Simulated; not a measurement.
# RhSi₂ (model structure, started from the AlB2 type, P6/mmm, No. 191, 3 atoms in the cell): properties by level of theory

```tsv
level (code)	equilibrium lattice constant a (Å)	c axis length (Å)	enthalpy of formation (eV/atom)
PBE	4.229	2.694	0.130
PBEsol	4.190	2.658	0.055
PBE-D3(BJ)	4.174	2.658	0.036
```

The program's density-functional and Hartree–Fock values are scalar-relativistic unless marked +SOC, with PAW data made under PBE.

The computed numbers hold no vibrational or temperature effects.

A model structure was made by putting elements into a prototype or built by hand; it is no filed structure, need not be a known phase, and can be a saddle point held by its symmetry.

The program is a first-principles code.
